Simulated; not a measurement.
Starting structure for the (0001) surface of wurtzite GaN, Ga-terminated, 2x2 with 1 H on 4 top atoms (bottom of the slab: 3 H on 4 bottom sites).

```
CELL_PARAMETERS angstrom
      6.43695     0.00000     0.00000
     -3.21848     5.57456     0.00000
      0.00000     0.00000    30.00000
ATOMIC_POSITIONS crystal
  N  0.33333 0.16667 0.30596
  N  0.83333 0.16667 0.30596
  N  0.33333 0.66667 0.30596
  N  0.83333 0.66667 0.30596
  Ga 0.16667 0.33333 0.32750
  Ga 0.66667 0.33333 0.32750
  Ga 0.16667 0.83333 0.32750
  Ga 0.66667 0.83333 0.32750
  N  0.16667 0.33333 0.39334
  N  0.66667 0.33333 0.39334
  N  0.16667 0.83333 0.39334
  N  0.66667 0.83333 0.39334
  Ga 0.33333 0.16667 0.41489
  Ga 0.83333 0.16667 0.41489
  Ga 0.33333 0.66667 0.41489
  Ga 0.83333 0.66667 0.41489
  N  0.33333 0.16667 0.48073
  N  0.83333 0.16667 0.48073
  N  0.33333 0.66667 0.48073
  N  0.83333 0.66667 0.48073
  Ga 0.16667 0.33333 0.50227
  Ga 0.66667 0.33333 0.50227
  Ga 0.16667 0.83333 0.50227
  Ga 0.66667 0.83333 0.50227
  N  0.16667 0.33333 0.56811
  N  0.66667 0.33333 0.56811
  N  0.16667 0.83333 0.56811
  N  0.66667 0.83333 0.56811
  Ga 0.33333 0.16667 0.58966
  Ga 0.83333 0.16667 0.58966
  Ga 0.33333 0.66667 0.58966
  Ga 0.83333 0.66667 0.58966
  N  0.33333 0.16667 0.65550
  N  0.83333 0.16667 0.65550
  N  0.33333 0.66667 0.65550
  N  0.83333 0.66667 0.65550
  Ga 0.16667 0.33333 0.67704
  Ga 0.66667 0.33333 0.67704
  Ga 0.16667 0.83333 0.67704
  Ga 0.66667 0.83333 0.67704
  H  0.33333 0.16667 0.26996
  H  0.83333 0.16667 0.26996
  H  0.33333 0.66667 0.26996
  H  0.16667 0.33333 0.73004
```

All values below come from PBE (plane waves to 420 eV, PAW).

Slab: 44 atoms, 13.8 Å thick at the start with caps and adatoms (thin: gaps and levels are the slab's own); k 4x4x1, smearing 0.025 eV, dipole-corrected; 8 atoms held, the rest relaxed; start symmetry kept, larger cells not searched; no spin, no spin-orbit, no U. Held atoms (counted from 1): 9, 10, 11, 12, 13, 14, 15, 16.

**Question.** Which atoms move most when this structure relaxes, how far, and what energy is gained?

**Answer.** the energy falls by 0.60 eV. It is one candidate, not shown to be the stable structure of the face. Moves over a fifth of the largest (Å, atoms counted from 1):

```json
[
 {"atom": "N36", "Δx": "0.00", "Δy": "0.00", "Δz": "0.20"},
 {"atom": "Ga37", "Δx": "0.00", "Δy": "0.00", "Δz": "0.11"},
 {"atom": "H41", "Δx": "-0.01", "Δy": "0.01", "Δz": "0.11"},
 {"atom": "H42", "Δx": "0.01", "Δy": "0.01", "Δz": "0.11"},
 {"atom": "H43", "Δx": "0.00", "Δy": "-0.02", "Δz": "0.11"},
 {"atom": "Ga38", "Δx": "0.00", "Δy": "-0.09", "Δz": "0.02"},
 {"atom": "Ga39", "Δx": "0.08", "Δy": "0.05", "Δz": "0.02"},
 {"atom": "Ga40", "Δx": "-0.08", "Δy": "0.05", "Δz": "0.02"},
 {"atom": "Ga6", "Δx": "0.00", "Δy": "0.08", "Δz": "-0.01"},
 {"atom": "Ga7", "Δx": "-0.07", "Δy": "-0.04", "Δz": "-0.01"},
 {"atom": "Ga8", "Δx": "0.07", "Δy": "-0.04", "Δz": "-0.01"},
 {"atom": "H44", "Δx": "0.00", "Δy": "0.00", "Δz": "0.08"},
 {"atom": "Ga32", "Δx": "0.00", "Δy": "0.00", "Δz": "0.06"},
 {"atom": "N1", "Δx": "0.00", "Δy": "0.00", "Δz": "0.05"},
 {"atom": "N2", "Δx": "0.00", "Δy": "0.00", "Δz": "0.05"},
 {"atom": "N3", "Δx": "0.00", "Δy": "0.00", "Δz": "0.05"},
 {"atom": "N25", "Δx": "0.00", "Δy": "0.00", "Δz": "-0.04"},
 {"atom": "N33", "Δx": "-0.03", "Δy": "0.02", "Δz": "-0.03"},
 {"atom": "N34", "Δx": "0.03", "Δy": "0.02", "Δz": "-0.03"},
 {"atom": "N35", "Δx": "0.00", "Δy": "-0.04", "Δz": "-0.03"}
]
```

Path of the relaxation:

| step | E − E_final (eV) |
|---|---|
| 1 | 0.597 |
| 2 | 0.098 |
| 3 | 0.052 |
| 4 | 0.037 |
| 6 | 0.006 |
| 7 | 0.001 |
| 8 | 0.000 |
| 9 | 0.000 |
